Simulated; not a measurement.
We consider rutile IrO2, described by r²SCAN (plane waves, PAW).

Settings: plane-wave cutoff 560 eV, 12×12×18 k mesh (along the axes of the cell as run), Fermi–Dirac smearing 0.05 eV, no spin polarisation, scalar-relativistic PAW data made under PBE.

Properties against volume:

Shape and atoms are relaxed at each volume.

| V (Å³/atom) | P (GPa) | c (Å) | a (Å) |
|---|---|---|---|
| 10.187 | 13.08 | 3.139 | 4.413 |
| 10.399 | 6.17 | 3.150 | 4.450 |
| 10.611 | 0.00 | 3.161 | 4.488 |
| 10.823 | -5.52 | 3.173 | 4.524 |
| 11.036 | -10.44 | 3.184 | 4.560 |
